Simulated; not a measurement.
Structures of equal composition on the (0001) surface of hcp Ti: a layer of Mn in place of the second plane; a layer of Mn in place of the third plane. The slabs share one bottom face, and each structure is named by its start. These are constructed structures in small cells; real faces may alloy, dewet or reconstruct in larger ones, and not all known structures of the face are among them. Slabs of about 12 Å with all that they carry, Fermi-Dirac smearing of 0.1 eV. Bottom of the slabs: a bare face, its two planes held. Relaxed from the named starts with such symmetry as they have, on meshes of like density; energies extrapolated to zero smearing; no spin-orbit coupling, no U. Spin-polarised runs, if any, are marked in brackets, and their order is one that fits the cell; the others ran without spin.

Calculation: PBE (plane waves to 420 eV, PAW).

**Question.** Order them by energy per 1x1 cell (lowest first) at the level PBE.

**Answer.** a layer of Mn in place of the second plane (0.000 eV [spin start, no net moment: Mn lost nearly all of its own, and small opposite moments stay on the two faces]), a layer of Mn in place of the third plane (0.234 eV [spin, 3.8 μB a cell, mostly on Mn]). Each structure ran from one spin start only, with Mn at 4 μB, so the gap between them holds for these two magnetic states.
